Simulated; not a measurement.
**Point-defect migration in TiO2 (Pbcn)**

Some mobile defects of TiO2 (Pbcn). These are PBE, PAW (plane waves to 420 eV) values and carry that method's errors.

Each figure is the lowest single hop between equivalent sites among the routes that converged and passed our checks, counted from the lowest site run. It need not be the barrier to long-range diffusion, and untried routes may lie lower. Climbing-image NEB, static nuclei, fixed cells, no finite-size correction; on the finer meshes named, energies are single points at the band's geometries. Saddle orders were checked for a part of the study's bands only and are not shown. Vacancies start on their lattice site; split forms were not set up. Charge states are imposed.

| Defect | Route | Hop (Å) | Direction in the unit cell | Neighbours at the saddle | Cell | Barrier (eV) |
|---|---|---|---|---|---|---|
| interstitial O, charge -2 | O moves farthest | 0.89 | (-0.03, 0.00, -0.18) | 2 O at 2.19, 2 O at 2.39; Ti at 2.02, 2 Ti at 2.11, 2 Ti at 2.43 Å | 96 sites, 2×2×2 shifted | 0.25 |
| O vacancy, charge +2 | a nearby O jumps into the vacancy | 2.43 | (0.43, 0.22, 0.16) | 2 Ti at 1.81 Å | 96 sites, 2×2×2 shifted | 0.45 |
| interstitial Li, charge +1 | Li moves farthest | 2.77 | (0.00, 0.23, -0.50) | O at 1.70, O at 1.72, O at 2.02 Å | 96 sites, 2×2×2 shifted | 1.10 |
| Ti vacancy, charge -4 | a nearby Ti jumps into the vacancy | 2.75 | (-0.01, 0.31, -0.44) | O at 1.78, O at 1.79, O at 1.87, O at 1.97 Å | 96 sites, 2×2×2 shifted | 1.78 |
